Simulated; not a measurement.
# GaSe (space group R3m, No. 160; a cell from a computed database, its experimental status unchecked; layered, stacked along the Cartesian z axis)

GaSe is modelled in the trigonal space group R3m, hexagonal axes (No. 160), Pearson symbol hR4. Conventional cell: a = b = 3.7720 Å, c = 23.7947 Å, α = β = 90.00°, γ = 120.00°. Ga1 on 3a is surrounded by 3 Se at 2.475 Å (trigonal pyramidal). Ga2 on 3a is surrounded by 3 Se at 2.476 Å (trigonal pyramidal). Se1 on 3a is coordinated by 3 Ga at 2.475 Å (trigonal pyramidal). Se2 on 3a has 3 Ga at 2.476 Å (trigonal pyramidal). (Neighbours: up to the widest gap in distance over summed covalent radii, below 1.35, at either atom; cation-cation and far metal-metal contacts left out.)
(The calculation used a cell of 4 atoms; values per cell refer to that cell.)

Method: PBE-D3(BJ), PAW, cutoff 420 eV, scalar-relativistic without spin-orbit coupling, earlier PAW set. k-mesh 10×10×10 (Γ-centred); smearing 0.05 eV (Fermi–Dirac).

```yaml
volume_per_atom: 24.43 Å³
density: 5.05 g/cm³
band_gap: 0.81 eV, direct at T
electron_mass: 0.092 mₑ along k, 0.12 mₑ across
hole_mass: 0.078 mₑ along k, 1.4 mₑ across
Lowest conduction-band minima above the VBM: T (1/2, 1/2, 1/2) 0.81 eV; F (1/2, 0, 1/2) 1.02 eV; L (0, 0, 1/2) 1.12 eV
total_energy: -4626.927 eV/atom (σ→0; compares only within this code and set-up)
```

Masses are band curvatures over ±0.01 Å⁻¹ around the edge. Along k means along the line from Γ to the band edge. Stability against distortions was not tested.
